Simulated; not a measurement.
Subject: the formation energy of SiO2 (Pbcn) from the elements. Reaction: Si (diamond) + O2 (gas) → SiO2 (Pbcn). The sign is products less reactants. The value is per atom of the solid.

SiO2 (Pbcn), 12 atoms in the cell, k-point mesh 8×8×8 on the run's own vectors.
```
O2Si
1.0
   -4.11468     0.00000     0.00000
    0.00000     0.00000    -4.52620
    0.00000    -5.08160     0.00000
Si O
4 8
Direct
  0.50000   0.25000   0.65192
  0.50000   0.75000   0.34808
  0.00000   0.75000   0.84808
  0.00000   0.25000   0.15192
  0.73092   0.42011   0.38239
  0.26908   0.57989   0.61761
  0.76908   0.92011   0.11761
  0.23092   0.07989   0.88239
  0.23092   0.57989   0.11761
  0.76908   0.42011   0.88239
  0.26908   0.07989   0.38239
  0.73092   0.92011   0.61761
```

Si (diamond, Fd-3m), 2 atoms in the cell, k-point mesh 10×10×10 on the run's own vectors. Conventional cell: a = 5.470 Å, b = 5.470 Å, c = 5.470 Å, α = 90.00°, β = 90.00°, γ = 90.00°.

An isolated O2 molecule (triplet) in a box of 11 × 11 × 13 Å.

All numbers come from an electronic-structure code, plane waves with PAW, the program's default PAW set, cutoff 420 eV. The structures are at rest with PBE; other levels are single points on them. HSE06 runs on coarser k-point meshes, mended by the PBE difference between the two meshes. Neutral cells; Fermi-Dirac smearing of at most 0.05 eV in the solids, energies taken to zero width. The lattices are those relaxed with PBE, so at other levels the solids can be strained, which adds to the spread. A dispersion term (D3(BJ), or D4 for r2SCAN) was computed beside these levels and is taken off wherever the name lacks it. No zero-point or thermal terms. Cells are local rest points, mostly with their start's symmetry.

Task: What value does PBE give?

Result: -2.53 eV/atom, for Si (diamond) + O2 (gas) → SiO2 (Pbcn).

Task: What do the other levels give, and how wide is the spread?

Result: 
```tsv
Level	value (eV/atom)	less PBE
HSE06	-2.70	-0.17
```

The levels shown span 0.17 eV/atom, from HSE06 (-2.70) to PBE (-2.53).
